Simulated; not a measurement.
Consider a periodic stack without vacuum, bcc V (1 1 0) on litharge SnO (0 0 1) (film strained to the substrate, started from cuts of the bulks and a machine-learned relaxation; slabs O24Sn24 and V45, which can lie off the formulas): substrate slab O24Sn24, film V45, surface cells [[0, 2], [-2, 0]] and [[-4, -1], [-3, -3]], film strained by -0.7 and +5.4 %, outermost planes Sn/Sn and V/V as cut, which need not be the usual terminations and can put a slab off its formula. Its start:

```
CELL_PARAMETERS angstrom
      7.73604     0.00000    -0.00057
      0.00000     7.73604    -0.00062
      0.32041    -0.32444    26.01838
ATOMIC_POSITIONS crystal
  O  0.24546 0.25229 0.08723
  O  0.74728 0.25498 0.08724
  O  0.24986 0.75482 0.08620
  O  0.74295 0.75236 0.08620
  O  0.99761 0.50669 0.08466
  O  0.49503 0.50081 0.08845
  O  0.99531 0.00038 0.08466
  O  0.49761 0.00657 0.08846
  Sn 0.99854 0.25143 0.03453
  Sn 0.49801 0.25194 0.04746
  Sn 0.99834 0.75157 0.03767
  Sn 0.49825 0.75162 0.04062
  Sn 0.23858 0.50676 0.12931
  Sn 0.75084 0.50722 0.12931
  Sn 0.23839 0.00358 0.12929
  Sn 0.75063 0.00404 0.12932
  O  0.23793 0.26204 0.28895
  O  0.73801 0.26201 0.28879
  O  0.23794 0.76205 0.28906
  O  0.73801 0.76207 0.28885
  O  0.98801 0.51199 0.28894
  O  0.48795 0.51202 0.28882
  O  0.98799 0.01210 0.28901
  O  0.48795 0.01206 0.28889
  Sn 0.98994 0.26010 0.24449
  Sn 0.48970 0.26012 0.24431
  Sn 0.99004 0.76026 0.24458
  Sn 0.48957 0.76023 0.24441
  Sn 0.23597 0.51372 0.33343
  Sn 0.73624 0.51387 0.33322
  Sn 0.23600 0.01413 0.33351
  Sn 0.73621 0.01397 0.33329
  O  0.23340 0.26949 0.48977
  O  0.72718 0.27458 0.49456
  O  0.23462 0.77373 0.49120
  O  0.72610 0.77017 0.49125
  O  0.98397 0.52308 0.49436
  O  0.47880 0.52131 0.48913
  O  0.98064 0.02051 0.49397
  O  0.48209 0.02166 0.48821
  Sn 0.97354 0.27014 0.45145
  Sn 0.48969 0.27152 0.44748
  Sn 0.97992 0.76908 0.45080
  Sn 0.48360 0.76739 0.44667
  Sn 0.24002 0.52007 0.53819
  Sn 0.72621 0.53160 0.53958
  Sn 0.23753 0.02625 0.53193
  Sn 0.71594 0.01816 0.54299
  V  0.17652 0.67954 0.63213
  V  0.84268 0.78929 0.62826
  V  0.18331 0.34070 0.63116
  V  0.85299 0.45658 0.63294
  V  0.18021 0.00943 0.63350
  V  0.50633 0.56536 0.62857
  V  0.85200 0.12499 0.63320
  V  0.51751 0.23169 0.62728
  V  0.51173 0.90066 0.62843
  V  0.00947 0.90247 0.71011
  V  0.67718 0.01427 0.70909
  V  0.01140 0.57135 0.71042
  V  0.67675 0.68205 0.70804
  V  0.01256 0.23725 0.71061
  V  0.34561 0.79305 0.70923
  V  0.67668 0.34884 0.70899
  V  0.34557 0.45943 0.70884
  V  0.34756 0.12670 0.70943
  V  0.84188 0.12963 0.78877
  V  0.50900 0.24136 0.78829
  V  0.84173 0.79645 0.78879
  V  0.50879 0.90737 0.78823
  V  0.84183 0.46377 0.78896
  V  0.17528 0.01824 0.78905
  V  0.50916 0.57460 0.78806
  V  0.17522 0.68550 0.78910
  V  0.17579 0.35231 0.78896
  V  0.67481 0.35676 0.86766
  V  0.33954 0.46619 0.86729
  V  0.67175 0.02273 0.86728
  V  0.33624 0.13216 0.86766
  V  0.67237 0.68874 0.86765
  V  0.00544 0.24441 0.86811
  V  0.33878 0.80025 0.86776
  V  0.00554 0.91105 0.86886
  V  0.00527 0.57789 0.86885
  V  0.50623 0.57768 0.94567
  V  0.17690 0.69345 0.94646
  V  0.50237 0.24772 0.94402
  V  0.17266 0.35978 0.94629
  V  0.49841 0.91787 0.94570
  V  0.84125 0.46970 0.94959
  V  0.16300 0.02615 0.94961
  V  0.83182 0.13581 0.94630
  V  0.82761 0.80209 0.94643
```

The start was prepared with a machine-learned potential, and the result is one local minimum, with the in-plane cell held and forces under 0.04 eV/Å; the film can end far from its bulk form.

These are PBE (plane waves to 420 eV, PAW) values and carry that method's errors. Scalar-relativistic, without spin–orbit coupling; the runs are not spin-polarised. Its k-point mesh 4×4×1, Fermi–Dirac width 0.05 eV.

Task: Predict the relaxed interface.

Result: 
* **period**: 25.63 Å
* **heights between the nearest atoms of the two slabs at the two interfaces**: 2.37 and 2.38 Å
* **Sn–V contacts across the interfaces within 1.22 times the sum of covalent radii**: 24, mean 3.05 Å
